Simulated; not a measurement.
**O on the 1x1 (110) surface of zinc-blende InP (cut with top plane In + P), one in a 2x1 cell, started at the site 'bridge In-P (span 5.2 Å)'**

Host crystal: zinc-blende InP, with a band gap (PBE, scalar-relativistic without spin-orbit coupling).

Level of theory: r2SCAN, at the PBE geometry and the start's symmetry (plane waves to 500 eV, PAW).

Slab: 21 atoms, 8.9 Å thick at the start under the adsorbate (thin: gaps and levels are the slab's own); k 3x4x1, smearing 0.01 eV, dipole-corrected; single point; no symmetry held, on the structure that PBE left; spin-polarised, no spin-orbit, no U, no dispersion correction. The starting moment vanished. The program's check for a lower electronic state was not made. At the end it is bonded to P. In PBE it is, or lies within 0.03 eV of, the lowest of the starts that converged; the order may differ at this level.

| Quantity | Result |
|---|---|
| adsorption energy against ½ O2(g) at the same level | -1.66 eV |
| change of the step from the bottom to the top vacuum level, against the clean slab | 0.79 eV |
| height of the binding atom over the mean of the host atoms within 0.3 Å of the top one | 2.020 bohr |
| magnetic moment of the cell | 0.00 μB |
| nearest host atoms of the binding atom | P at 1.52 Å, In at 3.43 Å, In at 3.55 Å |
| note | in the relaxation the adsorbate left its starting site by 1.8 Å |
| cost | very roughly 14 core-minutes |

A negative adsorption energy means that the adsorbate is more stable on the surface than in its reference.
